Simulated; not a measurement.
The starting structures come from a database of crystals and need not be the phases stable at ambient conditions.

Input:

```xyz
2
Lattice="4.0043 0.0000 0.0000 0.0000 4.0043 0.0000 2.0021 2.0021 2.8315" Properties=species:S:1:pos:R:3 pbc="T T T"
Be     0.0000     0.0000     0.0000
Te     2.0021     4.0043     1.4157
```

Space group of this cell: F-43m, zinc blende. The cell is taken as given.

All values below come from r2SCAN (plane waves, PAW).

The current runs along the normal of the first two printed vectors; no spin-orbit coupling. Scaled by the factor s: the length along the current (ions clamped). The meshes follow the cell: 12×12×12 and 8×8 across at s = 0.97, 10×10×10 and 8×8 across at s = 1.00, 10×10×10 and 8×8 across at s = 1.03.

```csv
s,mean pressure (GPa),band gap (eV)
0.97,1.7,2.06
1.00,-0.2,2.38
1.03,-1.8,?
```

Take the slope of the band gap against ln s from the two given rows, extrapolate to s = 1.03, and say what the run there gives.

Slope = (2.06 − 2.38) / ln 0.97 = 10.5 eV. The line gives 2.38 + (10.5) × ln 1.03 = 2.69 eV. The run gives 2.33 eV, 0.36 eV under the line, 116 % of the predicted step.
